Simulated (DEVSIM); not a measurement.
Device: Ti/ZrO2/SiO2/p-Si capacitor, at 400 K.

```csv
layer (left to right),material,thickness (nm),Na (cm⁻³)
1,ZrO2,15.0,-
2,SiO2,0.650,-
3,Si,1300,1.9e17
```

Metal gate on the left, work function 4.33 eV. Fixed charge at the semiconductor interface -6.7e11 cm⁻² (in units of +e); no interface traps.

The device is made up for the run: typed textbook-type constants, with dimensions and the other settings drawn at random. Values at 300 K; Nc and Nv go as T^1.5, mobilities as T to minus their exponent, the gap by Varshni's rule with the affinity fixed.

```csv
parameter,ZrO2,SiO2,Si
gap (eV),5.7,9,1.124
affinity (eV),2.6,0.9,4.05
permittivity,25,3.9,11.7
Nc (cm⁻³),-,-,2.86e19
Nv (cm⁻³),-,-,3.1e19
Varshni α (eV/K),-,-,0.000473
Varshni β (K),-,-,636
```

Model (solved in DEVSIM): 1D Poisson equation in equilibrium, Boltzmann statistics, complete ionisation; no quantum confinement or tunnelling. Metal contacts follow the ideal Schottky-Mott rule: no Fermi-level pinning, no interface dipoles.

The ZrO2 thickness was swept, all else fixed.

| ZrO2 thickness (μm) | flat-band voltage (V) | minimum of the low-frequency capacitance (μF/cm²) | capacitance of the dielectric stack (μF/cm²) | threshold voltage (band bending 2φF) (V) |
|---|---|---|---|---|
| 0.006 | -0.58 | 0.160 | 2.18 | 0.24 |
| 0.0083 | -0.57 | 0.159 | 1.78 | 0.27 |
| 0.01 | -0.56 | 0.158 | 1.56 | 0.30 |
| 0.013 | -0.54 | 0.152 | 1.29 | 0.34 |
| 0.015 | -0.53 | 0.151 | 1.15 | 0.37 |
| 0.018 | -0.52 | 0.148 | 0.999 | 0.41 |

From the first row to the last the flat-band voltage goes from -0.58 to -0.52. From the first row to the last the minimum of the low-frequency capacitance goes from 0.160 to 0.148.
